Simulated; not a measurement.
## A computed series for ZnCu2SnS4: response to strain

Take ZnCu$_{2}$SnS$_{4}$ (space group I-4, No. 82) as the base.

```
CELL_PARAMETERS angstrom
     -2.68686     2.68686     5.37741
      2.68686    -2.68686     5.37741
      2.68686     2.68686    -5.37741
ATOMIC_POSITIONS crystal
  Cu 0.00000 0.00000 0.00000
  Cu 0.75000 0.25000 0.50000
  Zn 0.25000 0.75000 0.50000
  Sn 0.50000 0.50000 0.00000
  S  0.37036 0.89854 0.00905
  S  0.10146 0.11050 0.47182
  S  0.88950 0.36131 0.99095
  S  0.63869 0.62964 0.52818
```

Cartesian axes are those of the cell as printed.

Strains are applied to the cell and any free atomic positions relax; under biaxial strain the out-of-plane vector relaxes too.

Method: plane-wave PAW DFT at the PBEsol level (unnamed code 420 eV), no SOC.

Notes on the quantities. pressure: mean of the normal stresses, compression positive; energy relative to the base: free energy F.

```csv
change,pressure,energy relative to the base,shortest interatomic distance
base,0.0 GPa,0 meV/atom,2.271 Å
"biaxial strain +1.50 %, plane normal [001], relaxed out of plane",(withheld),(withheld),(withheld)
"biaxial strain +2.25 %, plane normal [001], relaxed out of plane",-1.2 GPa,+5.1 meV/atom,2.285 Å
"biaxial strain +3.00 %, plane normal [001], relaxed out of plane",-1.6 GPa,+8.9 meV/atom,2.290 Å
```

Problem. Fill in the withheld entries from the trend.

Solution. 
- biaxial strain +1.50 %, plane normal [001], relaxed out of plane, pressure: -0.8 GPa
- biaxial strain +1.50 %, plane normal [001], relaxed out of plane, energy relative to the base: +2.3 meV/atom
- biaxial strain +1.50 %, plane normal [001], relaxed out of plane, shortest interatomic distance: 2.281 Å

Whether these cells are dynamically stable was not tested. The final runs are not spin-polarised.
